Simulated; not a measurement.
```yaml
crystal:
  lattice:
    - [0.00000, 0.00000, 10.87097]
    - [10.87097, 0.00000, 0.00000]
    - [0.00000, 10.87097, 0.00000]
  atoms:
    - { symbol: Si, position: [0.37509, 0.87541, 0.37509] }
    - { symbol: Si, position: [0.38097, 0.13097, 0.62534] }
    - { symbol: Si, position: [0.62534, 0.13097, 0.38097] }
    - { symbol: Si, position: [0.38097, 0.37534, 0.38097] }
    - { symbol: Si, position: [0.38097, 0.61903, 0.62466] }
    - { symbol: Si, position: [0.37509, 0.87459, 0.87491] }
    - { symbol: Si, position: [0.37509, 0.12509, 0.12541] }
    - { symbol: Si, position: [0.62466, 0.61903, 0.38097] }
    - { symbol: Si, position: [0.62500, 0.87500, 0.62500] }
    - { symbol: Si, position: [0.62466, 0.13097, 0.86903] }
    - { symbol: Si, position: [0.87491, 0.87459, 0.37509] }
    - { symbol: Si, position: [0.86903, 0.13097, 0.62466] }
    - { symbol: Si, position: [0.12541, 0.12509, 0.37509] }
    - { symbol: Si, position: [0.38097, 0.37466, 0.86903] }
    - { symbol: Si, position: [0.37509, 0.62491, 0.12459] }
    - { symbol: C, position: [0.62500, 0.37500, 0.62500] }
    - { symbol: Si, position: [0.62534, 0.61903, 0.86903] }
    - { symbol: Si, position: [0.62500, 0.87500, 0.12500] }
    - { symbol: Si, position: [0.86903, 0.37466, 0.38097] }
    - { symbol: Si, position: [0.86903, 0.61903, 0.62534] }
    - { symbol: Si, position: [0.87491, 0.87541, 0.87491] }
    - { symbol: Si, position: [0.87491, 0.12509, 0.12459] }
    - { symbol: Si, position: [0.12459, 0.62491, 0.37509] }
    - { symbol: Si, position: [0.12500, 0.87500, 0.62500] }
    - { symbol: Si, position: [0.12459, 0.12509, 0.87491] }
    - { symbol: Si, position: [0.62500, 0.37500, 0.12500] }
    - { symbol: Si, position: [0.86903, 0.37534, 0.86903] }
    - { symbol: Si, position: [0.87491, 0.62491, 0.12541] }
    - { symbol: Si, position: [0.12500, 0.37500, 0.62500] }
    - { symbol: Si, position: [0.12541, 0.62491, 0.87491] }
    - { symbol: Si, position: [0.12500, 0.87500, 0.12500] }
    - { symbol: Si, position: [0.12500, 0.37500, 0.12500] }
    - { symbol: Si, position: [0.24990, 0.75010, 0.24990] }
    - { symbol: Si, position: [0.25286, 0.00286, 0.50042] }
    - { symbol: Si, position: [0.50042, 0.00286, 0.25286] }
    - { symbol: Si, position: [0.25286, 0.25042, 0.25286] }
    - { symbol: Si, position: [0.25028, 0.50017, 0.49983] }
    - { symbol: Si, position: [0.25286, 0.74714, 0.74958] }
    - { symbol: Si, position: [0.24990, 0.99990, 0.00010] }
    - { symbol: Si, position: [0.49983, 0.50017, 0.25028] }
    - { symbol: Si, position: [0.49983, 0.74972, 0.49983] }
    - { symbol: Si, position: [0.49983, 0.00028, 0.75017] }
    - { symbol: Si, position: [0.74958, 0.74714, 0.25286] }
    - { symbol: Si, position: [0.75017, 0.00028, 0.49983] }
    - { symbol: Si, position: [0.00010, 0.99990, 0.24990] }
    - { symbol: Si, position: [0.25028, 0.24983, 0.75017] }
    - { symbol: Si, position: [0.25286, 0.49958, 0.99714] }
    - { symbol: Si, position: [0.51764, 0.26764, 0.51764] }
    - { symbol: Si, position: [0.51764, 0.48236, 0.73236] }
    - { symbol: Si, position: [0.50042, 0.74714, 0.99714] }
    - { symbol: Si, position: [0.75017, 0.24983, 0.25028] }
    - { symbol: Si, position: [0.73236, 0.48236, 0.51764] }
    - { symbol: Si, position: [0.75017, 0.74972, 0.75017] }
    - { symbol: Si, position: [0.74958, 0.00286, 0.99714] }
    - { symbol: Si, position: [0.99714, 0.49958, 0.25286] }
    - { symbol: Si, position: [0.99714, 0.74714, 0.50042] }
    - { symbol: Si, position: [0.99714, 0.00286, 0.74958] }
    - { symbol: Si, position: [0.49983, 0.24983, 0.99972] }
    - { symbol: Si, position: [0.73236, 0.26764, 0.73236] }
    - { symbol: Si, position: [0.75017, 0.50017, 0.99972] }
    - { symbol: Si, position: [0.99972, 0.24983, 0.49983] }
    - { symbol: Si, position: [0.99972, 0.50017, 0.75017] }
    - { symbol: Si, position: [0.00010, 0.75010, 0.00010] }
    - { symbol: Si, position: [0.99714, 0.25042, 0.99714] }
```

The mixing enthalpy is taken against the end members in the diamond type, relaxed in the same cell and mesh.

Computed with PBE (plane waves to 420 eV, PAW). No spin–orbit coupling; PBE gaps are too small against experiment. Its k-point mesh 2×2×2, Fermi–Dirac width 0.01 eV.

Task: Give the composition and order of this alloy cell, and its volume, bond lengths, mixing enthalpy and gap.

Result: A 64-atom cell of (Si,C) started in the diamond structure, site fractions Si 0.984, C 0.016, short-range order -0.02 in the first shell of the mixed sites (0 is random, a negative value favours unlike neighbours), space group P-43m at the end, an ordered arrangement that its symmetry holds.
volume per atom: 20.07 Å³
Si–Si bonds: 2.366 Å on average, from 2.351 to 2.405 (124)
C–Si bonds: 2.022 Å on average, from 2.022 to 2.022 (4)
mixing enthalpy per site of the mixed sublattice: 21 meV
departure of the mean lattice parameter from Vegard's line: under 0.15 %, towards a smaller cell
PBE gap over the mesh and listed points off it: 0.58 eV
